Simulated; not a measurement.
Input and output of a self-consistent single point for Cd (P6/mmm, 3 atoms in the cell) (unnamed code).

Level of theory: PBE (plane waves, PAW; the unnamed code).

```xyz
3
Lattice="4.9578 0.0000 0.0000 -2.4789 4.2936 0.0000 0.0000 0.0000 3.0154" Properties=species:S:1:pos:R:3 pbc="T T T"
Cd     0.0000     0.0000     0.0000
Cd     0.0000     2.8624     1.5077
Cd     2.4789     1.4312     1.5077
```

Reference input (self-consistent single point, DFT, PBE, plane waves, default PAW files): basis.ecutwfc = 420 eV; kpoints.mp_grid.grid = 8 8 11; hamiltonian.xc = pbe; hamiltonian.pseudopotentials = {kind: paw} (the program's default PAW files); scf.occupations.method = gaussian; scf.occupations.width = 0.272 eV. This run's input differs from it in these lines:

Unnamed-code input:
```diff
@@ -17,3 +17,3 @@
 scf:
-  occupations: { method: gaussian, width: 0.272 }
+  occupations: { method: gaussian, width: 0.025 }
 output:
```

Log, with long lists cut:

```
SCF iter   1: F=—  HF=-24763.083718 eV  |F-HF|=—  |Δ(HF+E_count)|=         —  Δρ=9.86e-4  dr2=5.35e-4  ethr=1.77e-3  ⟨swp⟩=6.3  Hψ=8043  notcnv=0
all-band conjugate gradients solve this SCF's bands
preconditioner: auto → Kerker (q_TF=auto, 2.698 Å⁻¹)
SCF iter   2: F=—  HF=-24763.084532 eV  |F-HF|=—  |Δ(HF+E_count)|=   8.14e-4  Δρ=6.23e-4  dr2=2.31e-4  ethr=8.92e-7  ⟨swp⟩=2.3  Hψ=3797  notcnv=0  defer=27
   [... lines left out ...]
SCF iter   4: F=—  HF=-24763.084623 eV  |F-HF|=—  |Δ(HF+E_count)|=   2.59e-6  Δρ=3.92e-5  dr2=8.14e-7  ethr=2.88e-8  ⟨swp⟩=2.0  Hψ=3271  notcnv=0  defer=27
iter 5 did not close the SCF: its close was put off for the readings that it lacked (scf_convergence_deferred on its scf_iter line)
SCF iter   5: F=-24763.084624 eV  HF=-24763.084624 eV  |F-HF|=4.85e-8  |Δ(HF+E_count)|=   9.92e-8  Δρ=1.42e-5  dr2=9.71e-8  ethr=1.36e-9  ⟨swp⟩=2.0  Hψ=3205  notcnv=0  defer=27
SCF iter   6: F=-24763.084624 eV  HF=-24763.084624 eV  |F-HF|=5.09e-11  |Δ(HF+E_count)|=   4.66e-9  Δρ=3.29e-6  dr2=4.12e-9  ethr=1.62e-10  ⟨swp⟩=5.3  Hψ=9085  notcnv=0
SCF 1 converged in 6 iterations: F = -24763.084624 eV  dr2 = 4.12e-9
Free energy (F): -24763.084624 eV
Internal energy: -24763.084112 eV  (E = F + TS)
E sigma→0 (E₀):  -24763.084368 eV
Entropy (-TS):   -0.000512 eV (-0.171 meV/atom)
Fermi energy:    14.914027 eV
--- Forces (eV/Å), atoms counted from 1 ---
  atom   1  Cd     0.00000000    -0.00000000     0.00000000
   [... zero for the other atoms too ...]
--- Stress (GPa, compression-positive) ---
        5.250743      -0.000000       0.000000
       -0.000000       5.250743       0.000000
        0.000000       0.000000       4.093410
  P = ⅓ Tr σ = 4.8650 GPa (48.650 kbar)
  The stress holds the Pulay correction. Without it, at fixed plane waves, as pw.x and ABINIT print it: P = 4.8006 GPa
```

The run converged in 6 iterations. Against the reference run the free energy rises by 6.3 meV/atom and the pressure stays near 4.86 GPa while the zz stress (positive for compression) goes from 4.71 to 4.09 GPa. Both runs use the same 8 × 8 × 11 k-mesh, whose convergence wasn't tested. A metal needs a denser mesh at so narrow a smearing, so the shift in stress may be largely a k-point sampling error and not a property of the crystal. The full log also holds: “iter 5 did not close the SCF: its close was put off for the readings that it lacked (scf_convergence_deferred on its scf_iter line)”.

The starting cell was generated: these elements placed on a structure prototype, without a prior relaxation; it need not be a known phase or ordering of this composition. With a pressure of about 5 GPa the cell is away from its equilibrium volume at this level. The unnamed code's pressure includes its estimate of the finite-basis (Pulay) stress.
